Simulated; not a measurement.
ZnCu2SnS4, element substitutions

Start from ZnCu2SnS4 (space group I-4, No. 82).

```
ZnCu2SnS4
1.0
   -2.70724     2.70724     5.41134
    2.70724    -2.70724     5.41134
    2.70724     2.70724    -5.41134
Cu Zn Sn S
2 1 1 4
Direct
  0.00000   0.00000   0.00000
  0.75000   0.25000   0.50000
  0.25000   0.75000   0.50000
  0.50000   0.50000   0.00000
  0.63529   0.62867   0.52217
  0.10651   0.11312   0.47783
  0.37133   0.89349   0.00661
  0.88688   0.36471   0.99339
```

Each row replaces one element on all its sites; cell and atoms are relaxed.

Computed with Kohn–Sham DFT with the r2SCAN functional, run with PAW and 500 eV plane waves, scalar-relativistic without spin-orbit coupling, earlier PAW set.

Only one of these keeps a band gap. Which?
A. Zn → Re
B. Sn → Pd
C. S → Cl

C, S → Cl. Computed: Sn → Pd: zero; S → Cl: 0.61 eV; Zn → Re: zero

Whether these cells are dynamically stable was not tested. As relaxed here, ZnCu2PdS4, ZnCu2SnCl4 and Cu2ReSnS4 are hypothetical phases, not in the database extracts checked. No Hubbard U is applied. All final runs are without spin polarisation. An odd electron count without spin: Cu2ReSnS4. ZnCu2SnCl4 changed shape or symmetry markedly on relaxing and may have left the parent's structure type. ZnCu2PdS4 and Cu2ReSnS4 have a high density of states at the Fermi level and may be magnetic at this level.
